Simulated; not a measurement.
# A computed series for ZnS: point defects

Base system: an 8-atom supercell of ZnS in the zinc blende structure (space group F-43m, No. 216) at its relaxed geometry.

```
ZnS
1.0
   -5.35666     0.00000     0.00000
    0.00000     0.00000     5.35666
    0.00000     5.35666     0.00000
S Zn
4 4
Cartesian
 -1.33916   4.01749   4.01749
 -4.01749   1.33916   4.01749
 -4.01749   4.01749   1.33916
 -1.33916   1.33916   1.33916
  0.00000   0.00000   0.00000
 -2.67833   2.67833   0.00000
 -2.67833   0.00000   2.67833
  0.00000   2.67833   2.67833
```

One neutral defect a cell, atoms relaxed at fixed cell.

Computed with PBEsol, spin-orbit coupling left out.

| variant | pressure | largest displacement of a host atom from its site in the perfect cell |
|---|---|---|
| perfect supercell | 0.0 GPa | – |
| S vacancy | -3.5 GPa | 0.85 Å |
| Zn vacancy | -2.3 GPa | 0.03 Å |
| Zn on a S site (antisite), symmetric start | 3.1 GPa | 0.08 Å |
| P on a S site, symmetric start | 0.3 GPa | 0.02 Å |
| S on a Zn site (antisite), symmetric start | 4.9 GPa | 0.15 Å |

The cell is small, so the values are those of an ordered compound at a high defect concentration; dilute-limit values will differ. A case with no gap was solved on a k-mesh chosen for an insulator, which is coarse for it. Defects with a symmetric start kept the site's symmetry and may sit on a saddle; the others started slightly shaken. Starting moments died away, wholly or in part, for S vacancy, Zn on a S site (antisite), P on a S site and S on a Zn site (antisite); another magnetic solution may exist.
